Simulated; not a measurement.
# A constructed model of the (111) surface of fcc Cu, p(2x2) layer of Bi, one a cell, on the site that continues the host's stacking (bottom of the slab: a bare face, its two planes held)

The numbers are results of PBE (plane waves to 420 eV, PAW), not measurements.

Model: 25-atom slab, 13.0 Å thick at the start with caps and adatoms (thin: gaps and levels are the slab's own), 9x9x1 mesh, Fermi-Dirac 0.1 eV, dipole correction, 8 atoms held, the rest relaxed; held to the start's symmetry, so lower structures may exist; no spin, no spin-orbit, no U. It is one candidate, not shown to be the stable structure of the face.

* **work function of the top face**: 4.10 eV
* **energy released by relaxation**: 0.45 eV
* **cost**: very roughly 10 core-minutes
